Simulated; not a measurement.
Take ScCuO$_{2}$ (space group P6_3/mmc, No. 194; a = 3.203 Å, c = 11.284 Å) as the base. Axes: x lies along a and z along c of the hexagonal cell.

All numbers come from PBEsol, no SOC.

One thing is altered: the cell is stretched by 0.75 % along x with no lateral relaxation, atoms relaxed at fixed cell.

Task: Predict the stress tensor and what it implies for the stiffness.

Result: Stress of the strained cell less that of the base (GPa, compression positive):
```
  -1.60    0.00    0.00
   0.00   -0.53    0.00
   0.00    0.00   -0.80
```

Then −Δσ_ii/ε with ε = 0.0075 gives relaxed-ion elastic constants: C11 ≈ 214 GPa, C12 ≈ 71 GPa and C13 ≈ 107 GPa.

Whether these cells are dynamically stable was not tested. No Hubbard U is applied. The final runs are not spin-polarised.
